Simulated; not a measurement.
Take CdS in the wurtzite structure (space group P6_3mc, No. 186) as the base.

Space group P6₃mc (No. 186); a = 4.1962 Å, b = 4.1962 Å, c = 6.8295 Å, α = 90.00°, β = 90.00°, γ = 120.00°

| atom | site | symmetry | x | y | z |
|---|---|---|---|---|---|
| Cd | 2b | 3m. | 0.6667 | 0.3333 | 0.4992 |
| S | 2b | 3m. | 0.3333 | 0.6667 | 0.3756 |

Level of theory: PBE/PAW, no SOC.

One change was made to it. Results:

The Fermi level relative to the doped band's edge (positive inside the band; to 0.05 eV) amounts to +0.55 eV; the gap between the host's bands goes up by 0.44 eV (1.11 eV → 1.55 eV); the gap character stays direct at Γ; the largest internal atomic displacement is 0.005 Å.

Question: What was done to the base?
(A) electrons 1.0×10^22 cm⁻³
(B) holes 1.5×10^21 cm⁻³
(C) holes 1.0×10^21 cm⁻³
(D) holes 1.0×10^22 cm⁻³
(E) electrons 2.0×10^21 cm⁻³

Answer: D, holes 1.0×10^22 cm⁻³. For comparison, the Fermi level from band edge in the other runs: holes 1.5×10^21 cm⁻³ gives +0.20 eV; holes 1.0×10^21 cm⁻³ gives +0.15 eV; electrons 2.0×10^21 cm⁻³ gives +1.65 eV; electrons 1.0×10^22 cm⁻³ gives +2.40 eV.

Charged cell with a jellium background: band edges are those of the host's band count, and energies are not comparable with the neutral cell. Each relaxation kept the symmetry of its starting cell; stability was not tested.
